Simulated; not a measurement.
# HfO2, response to strain

The reference is HfO₂ in the fluorite structure (space group Fm-3m, No. 225; a = 5.098 Å). Axes: x, y, z lie along the cube axes.

Strains are applied to the cell and any free atomic positions relax; under biaxial strain the out-of-plane vector relaxes too.

All numbers come from PBE, PAW, 420 eV (no SOC).

Notes on the quantities. energy relative to the base: free energy F.

| biaxial strain, plane normal [001], relaxed out of plane (%) | energy relative to the base (meV/atom) |
|---|---|
| 0 | 0.0 |
| 0.5 | ? |
| 1 | 4.1 |
| 2 | 16.1 |
| 2.5 | 25.0 |
| 3 | 35.6 |

Q: Fit ΔE = Aε² + Bε³ (ε in %) to the rows shown and predict the withheld row.

A: Least squares on the printed values gives A = 4.18 and B = -0.074 meV/atom (largest residual 0.0 meV/atom); this predicts 1.0 meV/atom, and the run gives 1.0 meV/atom, in agreement.

No phonon test of stability was made. This is not the structure that HfO2 has at room temperature and ambient pressure.
